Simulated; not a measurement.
# A computed series for CdS: response to strain

Consider CdS in the zinc blende structure (space group F-43m, No. 216; a = 5.927 Å). Axes: x, y, z lie along the cube axes.

Strains are applied to the cell and any free atomic positions relax; under biaxial strain the out-of-plane vector relaxes too.

Level of theory: PBE (PAW, scalar-relativistic without spin-orbit coupling), earlier PAW set.

Notes on the quantities. energy relative to the base: free energy F; in-plane stress: mean in-plane stress (compression positive).

```csv
change,band gap,energy relative to the base,in-plane stress,ratio −ε⊥/ε∥
base,1.04 eV,0 meV/atom,–,–
"biaxial strain −1.57 %, plane normal [001], relaxed out of plane",1.02 eV,+2.0 meV/atom,+0.8 GPa,1.39
"biaxial strain −0.91 %, plane normal [001], relaxed out of plane",1.03 eV,+0.7 meV/atom,+0.4 GPa,1.40
"biaxial strain +3.14 %, plane normal [001], relaxed out of plane",0.87 eV,+7.1 meV/atom,-1.4 GPa,1.45
"biaxial strain +3.00 %, plane normal [110], relaxed out of plane",0.81 eV,+12 meV/atom,-2.5 GPa,0.87
isotropic strain −0.73 %,1.09 eV,+2.1 meV/atom,–,–
```

A biaxial case was relaxed in a doubled cell and then solved in the primitive one. Gaps are read on the SCF mesh and a high-symmetry path. Whether these cells are dynamically stable was not tested.
